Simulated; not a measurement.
Worked example: self-consistent single point of AlFe3 (I4mm, 4 atoms in the cell) in the unnamed code.

Computed with PBEsol, default PAW files made with PBE (plane waves; the unnamed code).

```
CELL_PARAMETERS angstrom
      0.00000     2.87270     2.87270
      2.87270     0.00000     2.87270
      2.87270     2.87270     0.00000
ATOMIC_POSITIONS crystal
  Al 0.00870 0.00870 0.99130
  Fe 0.50000 0.50000 0.50000
  Fe 0.25000 0.25000 0.25000
  Fe 0.75000 0.75000 0.75000
```
Moments meant for the start (each program seeds them in its own way; μB, in the order of the atoms Al Fe Fe Fe): 0.0 4.0 4.0 4.0.

Reference input (self-consistent single point, DFT, PBEsol, plane waves, default PAW files made with PBE): basis.ecutwfc = 420 eV; kpoints.mp_grid.grid = 8 8 8; hamiltonian.xc = pbesol; hamiltonian.pseudopotentials = {kind: paw} (the program's default PAW files); magnetization.spin_polarized = true; scf.occupations.method = fermi_dirac; scf.occupations.width = 0.1 eV. This run's input differs from it in these lines:

Unnamed-code input:
```diff
@@ -15,3 +15,3 @@
   mp_grid:
-    grid: [8, 8, 8]
+    grid: [13, 13, 13]
 hamiltonian:
@@ -25,3 +25,3 @@
     method: fermi_dirac
-    width: 0.1
+    width: 0.5
 output:
```

Log, with long lists cut:

```
SCF iter   1: F=—  HF=-13876.081479 eV  |F-HF|=—  |Δ(HF+E_count)|=         —  Δρ=2.64e-1 (↑2.64e-1 ↓1.51e-1)  dr2=5.17e0  dr2_m=1.83e1  M=4.925 μB ∫|m|=5.128 μB  β_m=0.30  ethr=3.10e-3  ⟨swp⟩=7.7  Hψ=67725  notcnv=0
Mixer restart at iter 1: flushing history
all-band conjugate gradients solve this SCF's bands
preconditioner: auto → Kerker (q_TF=auto, 2.762 Å⁻¹)
spin=Collinear: Kerker preconditioning applied to the charge; magnetization (m = ρ↑ − ρ↓) channel mixes plain (no charge-response kernel on spin).
   [... lines left out ...]
SCF iter  13: F=—  HF=-13873.684614 eV  |F-HF|=—  |Δ(HF+E_count)|=   3.70e-7  Δρ=7.08e-6 (↑7.08e-6 ↓3.81e-6)  dr2=1.02e-8  dr2_m=1.19e-8  M=2.950 μB ∫|m|=3.141 μB  β_m=1.00  ethr=5.87e-9  ⟨swp⟩=2.1  Hψ=20603  notcnv=0  defer=37
SCF iter  14: F=-13873.684614 eV  HF=-13873.684614 eV  |F-HF|=4.16e-8  |Δ(HF+E_count)|=   1.81e-9  Δρ=5.76e-6 (↑5.76e-6 ↓4.49e-6)  dr2=4.50e-8  dr2_m=3.66e-10  M=2.950 μB ∫|m|=3.141 μB  ethr=2.00e-11  ⟨swp⟩=2.8  Hψ=52974  notcnv=0
SCF 1 converged in 14 iterations: F = -13873.684614 eV  dr2 = 4.50e-8
the search or the solves at the SCF's close seem to have found levels that the self-consistency loop had missed (the run counts 1) …
Magnetization: 2.9502 μB (26.9751 up, 24.0249 down)
Absolute magnetization: 3.1408 μB (∫|ρ↑−ρ↓|, with the PAW one-centre terms)
Spin contamination: 0.0670 ħ² per cell (⟨S²⟩ above its minimum at these occupations)
Per-site moments (μB) at R_I (Å): [(-0.025771375914574096, 1.0144631936445212), (1.5255148784017838, 1.0262317896406834), (0.7425110719683942, 1.0144631936445212), (0.7425110719683936, 1.0144631936445212)]
Free energy (F): -13873.684614 eV
Internal energy: -13869.286359 eV  (E = F + TS)
   [... lines left out ...]
Fermi energy:    15.946647 eV
   [... lines left out ...]
  atom   4  Fe     0.00000000    -0.00000000     0.20644839
--- Stress (GPa, compression-positive) ---
       -7.968695       0.000000       0.000000
        0.000000      -7.968695       0.000000
        0.000000       0.000000      -8.024133
  P = ⅓ Tr σ = -7.9872 GPa (-79.872 kbar)
  The stress holds the Pulay correction. Without it, at fixed plane waves, as pw.x and ABINIT print it: P = -8.0659 GPa
```

The run converged in 14 iterations. Against the reference run the free energy falls by 459 meV/atom, the pressure goes from -7.41 to -7.99 GPa, the largest force hardly changes (0.479 to 0.476 eV/Å) and the size of the net moment goes from 1.49 to 0.74 μB/atom. The free energy falls through the −TS term of the wide Fermi–Dirac smearing, while the internal energy rises. The small moment belongs to electrons this hot, not to the ground state.

The starting cell comes from a database of computed structures (which also holds hypothetical and non-ambient phases and stackings), without a prior relaxation at this level. Its lattice was rescaled by up to half a per cent. One atom was moved a little off its site on purpose. The magnetic order is the one reached from the typed start; others were not searched systematically. With a pressure of about -8 GPa the cell is away from its equilibrium volume at this level. The unnamed code's pressure includes its estimate of the finite-basis (Pulay) stress.

Cost on one core of a shared machine: roughly 2 min.
